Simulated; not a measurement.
An ideal cubic perovskite cell is held by its symmetry; such compounds can tilt or shift off centre at room temperature.

Crystal: LaAlO$_{3}$ (Pm-3m, cubic perovskite, 5 atoms a cell, 10.8 Å³ an atom); planes in its conventional cell.

The numbers are results of r2SCAN (plane waves, PAW), not measurements.

The gap is the functional's own, uncorrected, and κ follows it; spin-orbit coupling is left out. Mid-gap values are interpolated between the computed energies.

```tsv
plane	area of the cell (Å²)	mid-gap κ (1/Å)	largest κ in the gap (1/Å)
(111)	24.8	0.37	0.37
(001)	14.3	(withheld)	(withheld)
(110)	20.2	(withheld)	(withheld)
```

Task: The slowest decay depends on the direction. Supply the withheld values.

Result: 
- (001), mid-gap κ (1/Å): 0.39
- (001), largest κ in the gap (1/Å): 0.40
- (110), mid-gap κ (1/Å): 0.34
- (110), largest κ in the gap (1/Å): 0.34
